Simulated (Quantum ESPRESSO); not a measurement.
Output of a Quantum ESPRESSO run (abridged):

```
     Message from routine setup:
     using ibrav=0 with symmetry is DISCOURAGED, use correct ibrav instead
     G-vector sticks info
     --------------------
     sticks:   dense  smooth     PW     G-vecs:    dense   smooth      PW
     Sum        7771    3879   1317               173727    61477   12197

     bravais-lattice index     =            0
     lattice parameter (alat)  =      26.5218  a.u.
     unit-cell volume          =    1796.8546 (a.u.)^3
     number of atoms/cell      =           12
     number of atomic types    =            2
     number of electrons       =       152.00
     number of Kohn-Sham states=           91
     kinetic-energy cutoff     =      40.0000  Ry
     charge density cutoff     =     320.0000  Ry
     scf convergence threshold =      1.0E-10
     mixing beta               =       0.7000
     number of iterations used =            8  plain     mixing
     Exchange-correlation=  SLA  PZ   NOGX NOGC
                           (   1   1   0   0   0   0   0)

     crystal axes: (cart. coord. in units of alat)
               a(1) = (  -0.157152   0.157152   0.974990 )
               a(2) = (   0.157152  -0.157152   0.974990 )
               a(3) = (   0.157152   0.157152  -0.974990 )

     reciprocal axes: (cart. coord. in units 2 pi/alat)
               b(1) = (  0.000000  3.181623  0.512826 )
               b(2) = (  3.181623  0.000000  0.512826 )
               b(3) = (  3.181623  3.181623  0.000000 )

     ./zr_lda_v1.uspp.F.UPF
     Pseudo is Ultrasoft + core correction, Zval = 12.0
     Using radial grid of  887 points,  6 beta functions with:
     Q(r) pseudized with  6 coefficients,  rinner =    1.200   1.200   1.200
                                                       1.200   1.200

     ./in_lda_v1.4.uspp.F.UPF
     Pseudo is Ultrasoft + core correction, Zval = 13.0
     Using radial grid of  889 points,  6 beta functions with:
   [... lines left out ...]
         6        In     tau(   6) = (   0.0000000   0.0000000   1.4634605  )
         7        In     tau(   7) = (   0.0000000   0.0000000   0.4865202  )
         8        In     tau(   8) = (   0.0000000   0.1571525   0.9740154  )
         9        In     tau(   9) = (   0.0000000   0.1571525   0.3159359  )
        10        In     tau(  10) = (   0.0000000   0.0000000   1.7784214  )
        11        In     tau(  11) = (   0.0000000   0.0000000   0.1715593  )
        12        In     tau(  12) = (   0.0000000   0.1571525   0.6590545  )

     number of k points=    30  Gaussian smearing, width (Ry)=  0.0073
                       cart. coord. in units 2pi/alat
        k(    1) = (   0.0000000   0.0000000   0.0000000), wk =   0.0092593
        k(    2) = (   0.5302705   0.5302705   0.0000000), wk =   0.0370370
        k(    3) = (   1.0605410   1.0605410   0.0000000), wk =   0.0370370
   [... 27 lines left out ...]

     Dense  grid:   173727 G-vectors     FFT dimensions: ( 160, 160, 160)

     Smooth grid:    61477 G-vectors     FFT dimensions: ( 108, 108, 108)

     Initial potential from superposition of free atoms

     starting charge     139.9928, renormalised to     152.0000

     negative rho (up, down):  2.635E-01 0.000E+00
     Self-consistent Calculation

     iteration #  1     ecut=    40.00 Ry     beta= 0.70
     Davidson diagonalization with overlap
     ethr =  1.00E-02,  avg # of iterations =  2.5

     negative rho (up, down):  2.376E-01 0.000E+00

     total energy              =   -1455.06399392 Ry
     estimated scf accuracy    <      17.13170169 Ry

     iteration #  2     ecut=    40.00 Ry     beta= 0.70
     Davidson diagonalization with overlap
     ethr =  1.00E-02,  avg # of iterations =  2.6

     negative rho (up, down):  2.407E-01 0.000E+00

     total energy              =   -1459.42385017 Ry
     estimated scf accuracy    <      10.58079035 Ry

     iteration #  3     ecut=    40.00 Ry     beta= 0.70
     Davidson diagonalization with overlap
     ethr =  6.96E-03,  avg # of iterations =  2.6

     negative rho (up, down):  2.423E-01 0.000E+00

     total energy              =   -1461.47032466 Ry
     estimated scf accuracy    <       5.93490580 Ry

   [... 8 blocks of this kind left out ...]

     iteration # 12     ecut=    40.00 Ry     beta= 0.70
     Davidson diagonalization with overlap
     ethr =  1.76E-12,  avg # of iterations =  3.7

     negative rho (up, down):  2.411E-01 0.000E+00

     total energy              =   -1462.40102537 Ry
     estimated scf accuracy    <          1.0E-10 Ry

     iteration # 13     ecut=    40.00 Ry     beta= 0.70
     Davidson diagonalization with overlap
     ethr =  1.00E-13,  avg # of iterations =  3.5

     negative rho (up, down):  2.411E-01 0.000E+00
     End of self-consistent calculation

          k = 0.0000 0.0000 0.0000 (  7737 PWs)   bands (ev):

   -35.9895 -35.9887 -35.9693 -35.9685 -14.1293 -14.1177 -14.1177 -14.1059
   -14.0968 -14.0968 -14.0876 -14.0876 -14.0024 -14.0024 -13.9832 -13.9590
    -1.7298  -1.7262  -1.6475  -1.6194  -1.6194  -1.6172  -1.5255  -1.5255
    -1.4854  -1.4689  -1.4342  -1.3750  -1.3731  -1.3731  -1.3312  -1.3045
    -1.2928  -1.2921  -1.2608  -1.2608  -1.2379  -1.2379  -1.2228  -1.1787
    -1.1787  -1.1546  -1.1422  -1.1334  -1.1292  -1.1111  -1.0815  -1.0646
    -1.0377  -1.0377  -1.0129  -0.9750  -0.8999  -0.8999  -0.8991  -0.8991
     3.4446   4.0646   4.7681   6.8558   7.2057   9.7886  10.4898  10.4919
    11.2264  11.2264  11.3595  11.4382  11.4382  11.7297  11.9156  12.3625
    12.3625  12.3692  12.3692  13.0068  13.2936  13.8629  13.9390  13.9455
    14.2253  14.2253  14.5408  14.5437  15.1899  15.1899  15.2179  15.6933
    16.1930  16.5087  16.5087

          k = 0.5303 0.5303 0.0000 (  7690 PWs)   bands (ev):

   -35.9877 -35.9871 -35.9703 -35.9696 -14.1288 -14.1226 -14.1223 -14.1108
   -14.1088 -14.1060 -14.0953 -14.0952 -14.0031 -13.9995 -13.9784 -13.9592
    -1.6584  -1.6536  -1.5988  -1.5852  -1.5563  -1.5493  -1.5223  -1.4787
    -1.4387  -1.4128  -1.4115  -1.3885  -1.3480  -1.3470  -1.3187  -1.3059
    -1.3011  -1.2872  -1.2799  -1.2703  -1.2486  -1.2423  -1.2283  -1.2252
    -1.1893  -1.1649  -1.1519  -1.1278  -1.1127  -1.1090  -1.0891  -1.0834
    -1.0821  -1.0772  -1.0320  -1.0153  -1.0070  -0.9639  -0.9388  -0.9059
     3.9306   4.5121   5.2430   7.0925   7.6685   9.0262   9.1338   9.2843
    10.2252  10.8052  10.8472  10.9930  11.4069  11.4138  11.9121  12.0339
    12.1219  12.4299  12.8122  13.2904  13.6569  13.7074  14.2167  14.3591
    14.3632  14.3875  14.6469  14.7414  15.0294  15.3526  15.3736  15.4234
    15.5900  15.6511  15.8166

   [... 28 blocks of this kind left out ...]

     the Fermi energy is    13.1852 ev

!    total energy              =   -1462.40102537 Ry
     estimated scf accuracy    <          2.8E-12 Ry
     smearing contrib. (-TS)   =      -0.00188222 Ry
   [... lines left out ...]

     Forces acting on atoms (cartesian axes, Ry/au):

     atom    1 type  1   force =     0.00000000    0.00000000   -0.00368828
     atom    2 type  1   force =     0.00000000    0.00000000   -0.00368828
     atom    3 type  1   force =     0.00000000    0.00000000    0.00368828
     atom    4 type  1   force =    -0.00000000    0.00000000    0.00368828
     atom    5 type  2   force =     0.00000000   -0.00000000    0.00045337
     atom    6 type  2   force =     0.00000000    0.00000000    0.00045337
     atom    7 type  2   force =     0.00000000   -0.00000000   -0.00045337
     atom    8 type  2   force =     0.00000000    0.00000000   -0.00045337
     atom    9 type  2   force =     0.00000000    0.00000000   -0.00297461
     atom   10 type  2   force =     0.00000000    0.00000000   -0.00297461
     atom   11 type  2   force =     0.00000000   -0.00000000    0.00297461
     atom   12 type  2   force =     0.00000000    0.00000000    0.00297461

     Total force =     0.009520     Total SCF correction =     0.000009

     negative rho (up, down):  2.411E-01 0.000E+00
          total   stress  (Ry/bohr**3)                   (kbar)     P=      -61.54
  -0.00042817   0.00000000   0.00000000          -62.99        0.00        0.00
   0.00000000  -0.00042817  -0.00000000            0.00      -62.99       -0.00
   0.00000000   0.00000000  -0.00039871            0.00        0.00      -58.65

   JOB DONE.
```

**Question.** Reconstruct the input of this run.

**Answer.** Other spellings and defaults could give the same log, and not every line can be read from it. The input that was run (DFT, LDA (PZ), plane waves, GBRV 1.5 ultrasoft (LDA) pseudopotentials):

```fortran
&control
 calculation = 'scf'
 prefix = 'zrin2'
 outdir = './tmp/'
 pseudo_dir = './'
 tprnfor = .true.
 tstress = .true.
/
&system
 ibrav = 0
 nat = 12
 ntyp = 2
 ecutwfc = 40
 ecutrho = 320
 occupations = 'smearing'
 smearing = 'gauss'
 degauss = 0.0073499
/
&electrons
 conv_thr = 1.0d-10
 mixing_beta = 0.7
/
ATOMIC_SPECIES
Zr    91.2240  zr_lda_v1.uspp.F.UPF
In   114.8180  in_lda_v1.4.uspp.F.UPF
ATOMIC_POSITIONS angstrom
Zr    2.2055950000    0.0000000000    8.9513553584
Zr    0.0000000000    0.0000000000   15.7932253584
Zr    0.0000000000    0.0000000000   11.5742546416
Zr    2.2055950000    0.0000000000    4.7323846416
In    0.0000000000    2.2055950000    0.0136837400
In    0.0000000000    0.0000000000   20.5392937400
In    0.0000000000    0.0000000000    6.8281862600
In    0.0000000000    2.2055950000   13.6700562600
In    0.0000000000    2.2055950000    4.4340791096
In    0.0000000000    0.0000000000   24.9596891096
In    0.0000000000    0.0000000000    2.4077908904
In    0.0000000000    2.2055950000    9.2496608904
K_POINTS automatic
6 6 6  0 0 0
CELL_PARAMETERS angstrom
  -2.2055950000     2.2055950000    13.6837400000
   2.2055950000    -2.2055950000    13.6837400000
   2.2055950000     2.2055950000   -13.6837400000
```

The starting cell comes from a database of computed structures (which also holds hypothetical and non-ambient phases and stackings), without a prior relaxation at this level. With a pressure of about -6 GPa the cell is away from its equilibrium volume at this level.
